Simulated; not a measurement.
Base system: Mg₂Si (space group Fm-3m, No. 225; a = 6.365 Å). Axes: x, y, z lie along the cube axes.

The values are results of PBE, scalar-relativistic without spin-orbit coupling, not measurements.

For the base:

* **Shortest interatomic distance**: 2.756 Å
* **Valley order**: X along ⟨100⟩ 0.22 eV; L along ⟨111⟩ 1.24 eV
* **Smallest direct gap**: 1.84 eV

One thing is altered: biaxial strain −1.03 %, plane normal [111], relaxed out of plane (Cartesian); in-plane vectors clamped, the third vector and the atoms free.

How does this affect the shortest interatomic distance, valley order and smallest direct gap?

The shortest interatomic distance decreases by 0.022 Å (2.756 Å → 2.734 Å); the valley order (the lowest conduction-band minima on the path, energy above the VBM, named in the base's zone) goes from X along ⟨100⟩ 0.22 eV; L along ⟨111⟩ 1.24 eV to X along [010] 0.16 eV; L along [1-1-1] 1.24 eV; L along [111] 1.38 eV; the smallest direct gap goes up by 0.04 eV to 1.88 eV.

Semilocal Kohn–Sham gaps tend to fall short of experiment. Whether these cells are dynamically stable was not tested. The zero or small gap of Mg2Si can change with the level of theory.
